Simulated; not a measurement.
```xyz
20
Lattice="3.9951 3.9937 -0.0009 -4.0109 4.0094 -0.0158 0.0149 -0.0167 8.0088" Properties=species:S:1:pos:R:3 pbc="T T T"
Sr    -0.0556     0.0581    -0.0330
Ba    -0.0172     0.0180     3.9870
Sr    -0.0636     4.0595    -0.0414
Ba    -0.0252     4.0194     3.9787
Ti     1.9336     2.0614     1.8997
Ti     1.9333     2.0611     5.9878
Ti    -2.0695     2.0692     1.8922
Ti    -2.0697     2.0689     5.9803
O      2.0502     1.9452     0.0526
O      2.0290     1.9659     4.0918
O     -1.9529     1.9532     0.0452
O     -1.9739     1.9737     4.0843
O     -1.9670     3.9465     1.9770
O     -1.9651     3.9403     6.1055
O      2.0360     3.9386     1.9844
O      2.0381     3.9326     6.1130
O      0.0566     1.9596     1.9842
O      0.0619     1.9573     6.1133
O      0.0486     5.9612     1.9760
O      0.0540     5.9586     6.1049
```

These are PBE (plane waves to 420 eV, PAW) values and carry that method's errors. Scalar-relativistic, without spin–orbit coupling; the runs are not spin-polarised; PBE gaps are too small against experiment. Its k-point mesh 4×4×3, Fermi–Dirac width 0.01 eV.

**Question.** Give the composition and order of this alloy cell, and its volume, bond lengths and gap.

**Answer.** A 20-atom cell of (Sr,Ba)TiO3 started in the perovskite structure, site fractions Sr 0.500, Ba 0.500, short-range order +0.33 in the first shell of the mixed sites (0 is random, a negative value favours unlike neighbours), space group Cm at the end.
- volume per atom = 12.83 Å³
- O–Sr bonds = 2.805 Å on average, from 2.674 to 2.991 (24)
- Ba–O bonds = 2.862 Å on average, from 2.768 to 2.970 (24)
- O–Ti bonds = 2.007 Å on average, from 1.854 to 2.196 (24)
- Sr–Ti bonds = 3.443 Å on average, from 3.421 to 3.494 (16)
- check of the structure type = not passed: over a tenth of the atoms count other neighbours than the ideal type within 1.2 times their shortest bond (scaled by covalent radii), so no mixing enthalpy is given
- PBE gap over the mesh and listed points off it = 2.41 eV
